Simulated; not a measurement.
**Li2Se: response to strain**

The parent structure is Li2Se in the anti-fluorite structure (space group Fm-3m, No. 225; a = 6.006 Å).

Strains are applied to the cell and any free atomic positions relax.

Method: PBE (PAW, no spin-orbit coupling).

Computed cases, in order: isotropic strain −3.00 %; isotropic strain −2.50 %; isotropic strain −2.00 %; isotropic strain −1.50 %; isotropic strain −1.00 %; isotropic strain −0.50 %; the unstrained base; isotropic strain +0.50 %; isotropic strain +1.00 %; isotropic strain +1.50 %; isotropic strain +2.00 %; isotropic strain +2.50 %; isotropic strain +3.00 %.

**Question.** Between which two neighbouring cases does the gap turn between direct and indirect?

**Answer.** Between isotropic strain +2.50 % (3.03 eV, indirect, Γ → X) and isotropic strain +3.00 % (3.02 eV, direct at Γ). The whole series: isotropic strain −3.00 %: 2.90 eV, indirect, Γ → X; isotropic strain −2.50 %: 2.91 eV, indirect, Γ → X; isotropic strain −2.00 %: 2.93 eV, indirect, Γ → X; isotropic strain −1.50 %: 2.94 eV, indirect, Γ → X; isotropic strain −1.00 %: 2.96 eV, indirect, Γ → X; isotropic strain −0.50 %: 2.97 eV, indirect, Γ → X; the unstrained base: 2.98 eV, indirect, Γ → X; isotropic strain +0.50 %: 2.99 eV, indirect, Γ → X; isotropic strain +1.00 %: 3.00 eV, indirect, Γ → X; isotropic strain +1.50 %: 3.01 eV, indirect, Γ → X; isotropic strain +2.00 %: 3.02 eV, indirect, Γ → X; isotropic strain +2.50 %: 3.03 eV, indirect, Γ → X; isotropic strain +3.00 %: 3.02 eV, direct at Γ.

Stability against distortions was not tested.
